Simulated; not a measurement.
Pd under a change: x(Ag) = 0.75, 4 atoms, C2/m

Base system: Pd in the fcc (Cu type) structure (space group Fm-3m, No. 225; a = 3.908 Å).

The other end (x = 1) is Ag in the fcc (Cu type) structure (space group Fm-3m, No. 225): 17.30 Å³/atom, gap zero.

Perturbation: a fraction x = 0.75 of the Pd sites is given to Ag, ordered in a cell of 4 atoms (starting symmetry C2/m) and fully relaxed.

All numbers come from r2SCAN, no spin-orbit coupling. k-mesh 17×17×10 (Γ-centred); smearing 0.05 eV (Fermi–Dirac), for the changed cell.

```tsv
quantity	base	changed	shift
volume per atom	14.93 Å³	16.59 Å³	+1.66 Å³
density	11.84 g/cm³	10.76 g/cm³	-1.08 g/cm³
shortest interatomic distance	2.764 Å	2.835 Å	+0.0717 Å
band gap	zero	zero	–
mixing energy (to 0.01 eV only: unlike meshes or grids)	–	-0.07 eV/atom	–
deviation of the volume from the linear (Vegard-type) interpolation	–	-0.7 %	–
```

Cost of the whole job for the changed cell (relaxation, final SCF and bands): roughly 40 core-minutes.

These are small ordered cells, not random alloys; other orderings at the same x differ. Whether these cells are dynamically stable was not tested. All final runs are without spin polarisation. Pd has a high density of states at the Fermi level and may be magnetic at this level.
